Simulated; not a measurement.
The reference is HgS in the zinc blende structure (space group F-43m, No. 216).

```xyz
2
Lattice="0.0000 2.9958 2.9958 2.9958 0.0000 2.9958 2.9958 2.9958 0.0000" Properties=species:S:1:pos:R:3 pbc="T T T"
Hg     0.0000     0.0000     0.0000
S      1.4979     1.4979     1.4979
```

Cartesian axes are those of the cell as printed.

Method: DFT with PBE, PAW potentials and a 420 eV plane-wave cutoff, without spin-orbit coupling.

Base values:

```
Quantity                         Value
-----------------------------  -------
Shortest interatomic distance  2.594 Å
Pressure                       0.0 GPa
```

Perturbation: the cell is compressed by 1.50 % along z with no lateral relaxation; the atoms relax in the strained cell.

### Question
Estimate the effect on the shortest interatomic distance.

### Answer
The shortest interatomic distance decreases by 0.0129 Å (2.594 Å → 2.582 Å).

### Question
Estimate the effect on the pressure.

### Answer
The pressure (mean of the normal stresses, compression positive) goes from zero to 0.8 GPa.

Stability against distortions was not tested. The final runs are not spin-polarised. Gaps under 0.05 eV, about the width of the smearing, are given as zero.
